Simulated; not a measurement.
fcc Pb (0 0 1) on polar orthorhombic HfO2 (1 0 0) (film strained to the substrate, faces as cut)

A periodic stack without vacuum, fcc Pb (0 0 1) on polar orthorhombic HfO2 (1 0 0) (film strained to the substrate, faces as cut): substrate slab Hf12O22, film Pb8, surface cells [[0, 1], [-1, 0]] and [[0, -1], [2, 1]], film strained by +0.6 and +1.2 %, faces O/O and Pb/Pb as cut (like faces can put a slab off its formula).

The start was prepared with a machine-learned potential, and the result is one local minimum, with the in-plane cell held and forces under 0.04 eV/Å; the film can end far from its bulk form.

Level of theory: PBE (plane waves to 420 eV, PAW). No spin–orbit coupling; the runs are not spin-polarised. Its k-point mesh 5×5×1, Fermi–Dirac width 0.05 eV.

The interface area is 25.9 Å², the period is 26.59 Å and the gaps between the outermost planes at the two interfaces is 1.61 and 1.61 Å. The Hf–Pb contacts across the interfaces within 1.22 times the sum of covalent radii is 8, mean 3.40 Å and the hole barrier (PBE) comes out as 3.60 eV. The electron barrier (PBE) comes out as 0.76 eV.

```yaml
crystal:
  lattice:
    - [5.09975, -0.00037, -0.12261]
    - [-0.00384, 5.06604, -0.17553]
    - [0.63998, 1.19111, 26.55896]
  atoms:
    - { symbol: Hf, position: [0.24795, 0.11736, 0.07410] }
    - { symbol: Hf, position: [0.74237, 0.12268, 0.16209] }
    - { symbol: Hf, position: [0.75330, 0.61184, 0.06404] }
    - { symbol: Hf, position: [0.24759, 0.59214, 0.17447] }
    - { symbol: O, position: [0.08068, 0.91124, 0.14113] }
    - { symbol: O, position: [0.57032, 0.91070, 0.09712] }
    - { symbol: O, position: [0.59127, 0.79322, 0.19629] }
    - { symbol: O, position: [0.02098, 0.86311, 0.03943] }
    - { symbol: O, position: [0.98825, 0.38152, 0.10937] }
    - { symbol: O, position: [0.49141, 0.38693, 0.12438] }
    - { symbol: Hf, position: [0.24568, 0.11527, 0.27467] }
    - { symbol: Hf, position: [0.74530, 0.11148, 0.36196] }
    - { symbol: Hf, position: [0.74525, 0.58680, 0.26203] }
    - { symbol: Hf, position: [0.24496, 0.58148, 0.37463] }
    - { symbol: O, position: [0.09592, 0.91156, 0.34082] }
    - { symbol: O, position: [0.59603, 0.91369, 0.29581] }
    - { symbol: O, position: [0.59496, 0.78154, 0.39542] }
    - { symbol: O, position: [0.09533, 0.78883, 0.24117] }
    - { symbol: O, position: [0.49515, 0.31939, 0.22410] }
    - { symbol: O, position: [0.99385, 0.32199, 0.21178] }
    - { symbol: O, position: [0.99442, 0.38251, 0.31262] }
    - { symbol: O, position: [0.49434, 0.38213, 0.32393] }
    - { symbol: Hf, position: [0.24150, 0.10798, 0.47448] }
    - { symbol: Hf, position: [0.74729, 0.09622, 0.56253] }
    - { symbol: Hf, position: [0.74617, 0.57881, 0.46220] }
    - { symbol: Hf, position: [0.25189, 0.58758, 0.57236] }
    - { symbol: O, position: [0.06990, 0.89142, 0.53953] }
    - { symbol: O, position: [0.58111, 0.89645, 0.49533] }
    - { symbol: O, position: [0.51802, 0.83957, 0.59691] }
    - { symbol: O, position: [0.09133, 0.78191, 0.44033] }
    - { symbol: O, position: [0.49296, 0.31196, 0.42466] }
    - { symbol: O, position: [0.99394, 0.31083, 0.41259] }
    - { symbol: O, position: [0.99194, 0.37042, 0.51230] }
    - { symbol: O, position: [0.48849, 0.36405, 0.52679] }
    - { symbol: Pb, position: [0.17024, 0.48883, 0.77630] }
    - { symbol: Pb, position: [0.69759, 0.99835, 0.76709] }
    - { symbol: Pb, position: [0.82419, 0.44888, 0.65738] }
    - { symbol: Pb, position: [0.20264, 0.96468, 0.68268] }
    - { symbol: Pb, position: [0.33336, 0.46326, 0.97886] }
    - { symbol: Pb, position: [0.70523, 0.97400, 0.95202] }
    - { symbol: Pb, position: [0.66627, 0.48683, 0.85972] }
    - { symbol: Pb, position: [0.19294, 0.99048, 0.86736] }
```
